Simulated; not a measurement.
# Carrier doping in SrZrO3

Take SrZrO₃ in the cubic perovskite structure (space group Pm-3m, No. 221) as the base.

```
SrZrO3
1.0
    4.12994     0.00000     0.00000
    0.00000     4.12994     0.00000
    0.00000     0.00000     4.12994
Sr Zr O
1 1 3
Direct
  0.50000   0.50000   0.50000
  0.00000   0.00000   0.00000
  0.00000   0.50000   0.00000
  0.50000   0.00000   0.00000
  0.00000   0.00000   0.50000
```

Carriers are added at fixed cell with a uniform background; the Fermi–Dirac width is that of 300 K.

Level of theory: PBEsol (PAW; 420 eV plane waves; spin-orbit coupling left out; no spin polarisation, so magnetism of the doped cells was not tested; Γ-centred 11×11×11 k-mesh, which does not contain the zone corner R, where the valence band peaks).

Notes on the quantities. Fermi level from band edge: Fermi level relative to the doped band's edge (positive inside the band; to 0.05 eV).

```csv
case,gap between the host's bands,Fermi level from band edge
undoped,3.31 eV,–
electrons 2.0×10^21 cm⁻³,3.39 eV,+0.35 eV
electrons 3.0×10^21 cm⁻³,3.44 eV,+0.45 eV
electrons 1.0×10^22 cm⁻³,3.66 eV,___
electrons 2.0×10^22 cm⁻³,___,+1.30 eV
holes 2.0×10^21 cm⁻³,3.40 eV,+0.10 eV
holes 3.0×10^21 cm⁻³,3.45 eV,+0.10 eV
holes 1.0×10^22 cm⁻³,3.77 eV,+0.25 eV
holes 2.0×10^22 cm⁻³,___,+0.40 eV
```

Question: Complete the table.

Answer: 
- electrons 1.0×10^22 cm⁻³, Fermi level from band edge: +0.90 eV
- electrons 2.0×10^22 cm⁻³, gap between the host's bands: 3.80 eV
- holes 2.0×10^22 cm⁻³, gap between the host's bands: 4.19 eV

Carriers are added with a uniform compensating background; total energy and stress of such cells depend on the potential's zero and are not compared; many-body gap narrowing is missing at this level. Whether these cells are dynamically stable was not tested. Many cubic perovskites are stable only at high temperature; tilts and polar distortions were not tested.
